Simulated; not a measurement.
Electronic density of states of amorphous silicon (Si64), density 2.27 g/cm³, on a 2×2×2 Γ-centred mesh with a Gaussian width of 0.1 eV; energies count from the Fermi level. Cell and mesh are small, so fine structure isn't converged. Calculation: PBE, scalar-relativistic without spin-orbit coupling (plane waves to 420 eV, PAW). Sampling: a 2×2×2 Γ-centred mesh; Fermi-Dirac width 0.05 eV; no spin polarisation. The levels at the Fermi energy are partly filled. A closed spacing in one fast-quenched cell at PBE doesn't show the material to be a metal.

The cell was made by melting and quenching with the CHGNet potential and then relaxed with DFT. It is the lowest in DFT energy of 2 quenches. It is a model cell: composition and starting density were chosen by hand, and all elements were melted together. No dispersion term was used. Its density started from a set value of 2.35 and ended at 2.27 g/cm³. Cooling (nominally 120 K/ps over its main leg) ran many orders faster than in experiment, which tends to leave more defects and strain. Values belong to this one cell and scatter from quench to quench. The volume was free in the relaxation, at fixed shape. Stress components on the final sampling reach 0.9 GPa. On a 2×2×2 Γ-centred mesh force components of up to 0.24 eV/Å stay, since the relaxation ran on one k-point at (1/4, 1/4, 1/4).

```tsv
E - EF (eV)	states/(eV atom)
-12.00	0.10
-11.90	0.11
-11.80	0.10
-11.70	0.10
-11.60	0.12
-11.50	0.17
-11.40	0.17
-11.30	0.18
-11.20	0.20
-11.10	0.25
-11.00	0.30
-10.90	0.27
-10.80	0.21
-10.70	0.18
-10.60	0.19
-10.50	0.16
-10.40	0.17
-10.30	0.22
-10.20	0.27
-10.10	0.32
-10.00	0.31
-9.90	0.25
-9.80	0.25
-9.70	0.30
-9.60	0.33
-9.50	0.27
-9.40	0.25
-9.30	0.25
-9.20	0.29
-9.10	0.32
-9.00	0.29
-8.90	0.27
-8.80	0.27
-8.70	0.26
-8.60	0.28
-8.50	0.28
-8.40	0.26
-8.30	0.31
-8.20	0.31
-8.10	0.29
-8.00	0.29
-7.90	0.28
-7.80	0.23
-7.70	0.22
-7.60	0.26
-7.50	0.31
-7.40	0.27
-7.30	0.24
-7.20	0.27
-7.10	0.25
-7.00	0.23
-6.90	0.24
-6.80	0.27
-6.70	0.26
-6.60	0.22
-6.50	0.25
-6.40	0.26
-6.30	0.23
-6.20	0.30
-6.10	0.30
-6.00	0.27
-5.90	0.27
-5.80	0.30
-5.70	0.29
-5.60	0.30
-5.50	0.31
-5.40	0.33
-5.30	0.34
-5.20	0.32
-5.10	0.30
-5.00	0.30
-4.90	0.26
-4.80	0.21
-4.70	0.25
-4.60	0.33
-4.50	0.34
-4.40	0.33
-4.30	0.37
-4.20	0.43
-4.10	0.46
-4.00	0.43
-3.90	0.39
-3.80	0.38
-3.70	0.45
-3.60	0.51
-3.50	0.52
-3.40	0.51
-3.30	0.50
-3.20	0.46
-3.10	0.45
-3.00	0.51
-2.90	0.58
-2.80	0.58
-2.70	0.58
-2.60	0.55
-2.50	0.52
-2.40	0.56
-2.30	0.60
-2.20	0.61
-2.10	0.57
-2.00	0.55
-1.90	0.52
-1.80	0.52
-1.70	0.57
-1.60	0.53
-1.50	0.52
-1.40	0.53
-1.30	0.49
-1.20	0.52
-1.10	0.58
-1.00	0.53
-0.90	0.43
-0.80	0.40
-0.70	0.41
-0.60	0.37
-0.50	0.33
-0.40	0.26
-0.30	0.20
-0.20	0.18
-0.10	0.10
0.00	0.08
0.10	0.10
0.20	0.09
0.30	0.15
0.40	0.21
0.50	0.24
0.60	0.26
0.70	0.27
0.80	0.32
0.90	0.34
1.00	0.44
1.10	0.45
1.20	0.44
1.30	0.44
1.40	0.44
1.50	0.46
1.60	0.54
1.70	0.57
```
